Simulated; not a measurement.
**A computed series for GaCuSe2: response to strain**

Take GaCuSe₂ in the chalcopyrite structure (space group I-42d, No. 122) as the base.

```
GaCuSe2
1.0
   -2.80414     2.80414     5.54875
    2.80414    -2.80414     5.54875
    2.80414     2.80414    -5.54875
Cu Ga Se
2 2 4
Cartesian
  0.00000   2.80414   2.77438
  0.00000   0.00000   0.00000
  2.80414   0.00000   2.77438
  0.00000   0.00000   5.54875
  1.40207   1.38154  -1.38719
  1.40207   1.42260   4.16156
  1.42260  -1.40207   6.93594
  1.38154   4.20621   1.38719
```

Cartesian axes are those of the cell as printed.

Strains are applied to the cell and any free atomic positions relax; under biaxial strain the out-of-plane vector relaxes too.

Computed with r2SCAN/PAW, scalar-relativistic without spin-orbit coupling.

Notes on the quantities. pressure: mean of the normal stresses, compression positive; energy relative to the base: free energy F.

```tsv
case	pressure	band gap	volume per atom	energy relative to the base	hole mass
base	0.00 GPa	0.57 eV	21.82 Å³	0 meV/atom	0.083 mₑ along c, 0.68 mₑ across (at Γ)
biaxial strain −0.62 %, plane normal [001], relaxed out of plane	0.36 GPa	0.59 eV	21.70 Å³	+0.4 meV/atom	0.085 mₑ out of plane, 0.68 mₑ in plane (at Γ)
biaxial strain +2.13 %, plane normal [001], relaxed out of plane	-1.14 GPa	0.48 eV	22.18 Å³	+5.1 meV/atom	0.074 mₑ out of plane, 0.73 mₑ in plane (at Γ)
isotropic strain −4.67 %	14.09 GPa	1.29 eV	18.90 Å³	+112 meV/atom	0.14 mₑ along c, 0.49 mₑ across (at Γ)
isotropic strain −3.63 %	10.08 GPa	1.11 eV	19.52 Å³	+65 meV/atom	0.13 mₑ along c, 0.53 mₑ across (at Γ)
uniaxial strain ε_xx = −5.24 %	4.20 GPa	0.78 eV	20.67 Å³	+19 meV/atom	0.10 mₑ along x, 0.61 mₑ along y, 0.56 mₑ along z (at Γ)
uniaxial strain ε_yy = −0.81 %	0.57 GPa	0.60 eV	21.64 Å³	+0.4 meV/atom	0.086 mₑ along z, 0.67 mₑ across (at Γ)
uniaxial strain ε_zz = −3.32 %	2.53 GPa	0.71 eV	21.09 Å³	+7.5 meV/atom	0.097 mₑ along z, 0.64 mₑ across (at Γ)
tensor shear ε_xy = −3.86 %	0.09 GPa	0.51 eV	21.78 Å³	+18 meV/atom	–
```

Effective masses come from finite differences of ±0.01 Å⁻¹. Stability against distortions was not tested. The final runs are not spin-polarised.
